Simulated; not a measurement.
This concerns the reaction energy. Reaction: SnSe2 (CdI2 type) + 1/2 H2 (gas) → SnHSe2 (P3m1). Negative: the products are lower in energy.

SnHSe2 (P3m1), 4 atoms in the cell; this is a structure built by hand that this text hasn't matched to a measured one; metallic (partly filled levels) with PBE, k-point mesh 12×12×6 on the run's own vectors.
```
SnHSe2
1.0
    4.15614     0.00000     0.00000
   -2.07807     3.59932     0.00000
    0.00000     0.00000     6.01867
Sn Se H
1 2 1
Direct
  0.00000   0.00000   0.02002
  0.66667   0.33333   0.74960
  0.33333   0.66667   0.26380
  0.66667   0.33333   0.50053
```

SnSe2 (CdI2 type, P-3m1), 3 atoms in the cell, k-point mesh 12×12×6 on the run's own vectors.
```
CELL_PARAMETERS angstrom
      3.83832     0.00000     0.00000
     -1.91916     3.32409     0.00000
      0.00000     0.00000     6.01674
ATOMIC_POSITIONS crystal
  Sn 0.00000 0.00000 0.00000
  Se 0.33333 0.66667 0.26491
  Se 0.66667 0.33333 0.73509
```

An isolated H2 molecule (singlet) in a box of 11 × 11 × 13 Å.

Computed with an electronic-structure code (plane waves, PAW), the program's default PAW set, cutoff 420 eV, 500 eV for r2SCAN. The structures are at rest with PBE+D3(BJ); other levels are single points on them. Neutral cells; Fermi-Dirac smearing of at most 0.05 eV in the solids, energies taken to zero width. The lattices are those relaxed with PBE+D3(BJ), so at other levels the solids can be strained, which adds to the spread. A dispersion term (D3(BJ), or D4 for r2SCAN) was computed beside these levels and is taken off wherever the name lacks it. No zero-point or thermal terms. The runs are scalar-relativistic, without spin-orbit coupling.

Q: Give the value at the level r2SCAN+D4.

A: 0.90 eV, for SnSe2 (CdI2 type) + 1/2 H2 (gas) → SnHSe2 (P3m1).

Q: What do the other levels give, and how wide is the spread?

A: 
```json
[
 {"Level": "PBE", "value (eV)": "0.68", "less r2SCAN+D4": "-0.22"},
 {"Level": "r2SCAN", "value (eV)": "0.87", "less r2SCAN+D4": "-0.03"}
]
```

The levels span 0.22 eV, from PBE (0.68) to r2SCAN+D4 (0.90).

The program is an electronic-structure code.
